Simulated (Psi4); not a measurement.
Psi4 1.11, TPSS/def2-svpd: Ga2(mu-F)2(F)4 ([F][Ga]([F])[F].[F][Ga]([F])[F]), 8 atoms. The geometry is a generated start, not checked to be a minimum at this level.

- task: gradient
- method: tpss
- basis: def2-svpd
- memory: 7 GB
- scf_type: df (default)
- guess: auto, which took SAD (default)
- diis_max_vecs: 10 (default)
- scf_initial_accelerator: adiis (default)
- e_convergence: 1e-08 (default)
- d_convergence: 1e-08 (default)
- basis functions (reference run): 214
- grid points (reference run): 1473941

```xyz
8

Ga     1.4937    -0.0141    -0.0056
Ga    -1.4929     0.0200     0.0033
F      0.0006     1.2293     0.0022
F      2.2659     0.0148     1.5259
F      2.2461    -0.0254    -1.5417
F     -0.0024    -1.2182     0.0089
F     -2.2541    -0.0159     1.5377
F     -2.2569     0.0097    -1.5307
```
Charge 0, spin multiplicity 1.

Differences are taken against the run with dft_radial_points = 200, dft_spherical_points = 974, dft_pruning_scheme = none (default); no run here is proven converged. Each setting ran once; only counts and results are compared.

Settings tried, all else as in the reference:
- dft_radial_points = 75 (default), dft_spherical_points = 302 (default)
- dft_radial_points = 99, dft_spherical_points = 590, dft_pruning_scheme = treutler
- dft_radial_points = 99, dft_spherical_points = 590, dft_pruning_scheme = robust
- dft_radial_points = 75 (default), dft_spherical_points = 302 (default), dft_pruning_scheme = treutler
- dft_radial_points = 75 (default), dft_spherical_points = 302 (default), dft_pruning_scheme = robust
- dft_radial_points = 25, dft_spherical_points = 50
- dft_radial_points = 75 (default), dft_spherical_points = 434
- dft_radial_points = 50, dft_spherical_points = 194
- dft_radial_points = 99, dft_spherical_points = 590
- dft_radial_points = 150, dft_spherical_points = 770
- dft_radial_points = 35, dft_spherical_points = 110

Task: Sort the settings: which keep to the reference within 1.0 meV/atom in energy, 10 meV/Å in forces (largest component), and which don't?

Result: Within it: dft_radial_points = 150, dft_spherical_points = 770. At the edge (between 0.75 and 1.33 times the tolerance): dft_radial_points = 99, dft_spherical_points = 590, dft_pruning_scheme = robust; dft_radial_points = 99, dft_spherical_points = 590. Outside: dft_radial_points = 75 (default), dft_spherical_points = 434; dft_radial_points = 75 (default), dft_spherical_points = 302 (default); dft_radial_points = 75 (default), dft_spherical_points = 302 (default), dft_pruning_scheme = robust; dft_radial_points = 75 (default), dft_spherical_points = 302 (default), dft_pruning_scheme = treutler; dft_radial_points = 99, dft_spherical_points = 590, dft_pruning_scheme = treutler; dft_radial_points = 50, dft_spherical_points = 194; dft_radial_points = 35, dft_spherical_points = 110; dft_radial_points = 25, dft_spherical_points = 50.

```csv
setting,grid points,energy against the reference,difference in forces (largest component)
the reference,1473941,—,—
"dft_radial_points = 150, dft_spherical_points = 770",875253,−0.018 meV/atom,3.5 meV/Å
"dft_radial_points = 99, dft_spherical_points = 590, dft_pruning_scheme = robust",312303,−0.076 meV/atom,9.3 meV/Å
"dft_radial_points = 99, dft_spherical_points = 590",446775,−0.082 meV/atom,9.4 meV/Å
"dft_radial_points = 75 (default), dft_spherical_points = 434",249294,+0.29 meV/atom,17 meV/Å
"dft_radial_points = 75 (default), dft_spherical_points = 302 (default)",173777,+0.40 meV/atom,19 meV/Å
"dft_radial_points = 75 (default), dft_spherical_points = 302 (default), dft_pruning_scheme = robust",119369,+0.42 meV/atom,21 meV/Å
"dft_radial_points = 75 (default), dft_spherical_points = 302 (default), dft_pruning_scheme = treutler",96137,−13 meV/atom,120 meV/Å
"dft_radial_points = 99, dft_spherical_points = 590, dft_pruning_scheme = treutler",233775,−18 meV/atom,110 meV/Å
"dft_radial_points = 50, dft_spherical_points = 194",75385,−27 meV/atom,50 meV/Å
"dft_radial_points = 35, dft_spherical_points = 110",29956,−260 meV/atom,280 meV/Å
"dft_radial_points = 25, dft_spherical_points = 50",9742,+610 meV/atom,900 meV/Å
```

Total energies are compared; such shifts often cancel in part in energy differences. The gradients leave out the derivatives of the grid weights. The tolerance is a choice made for this comparison.
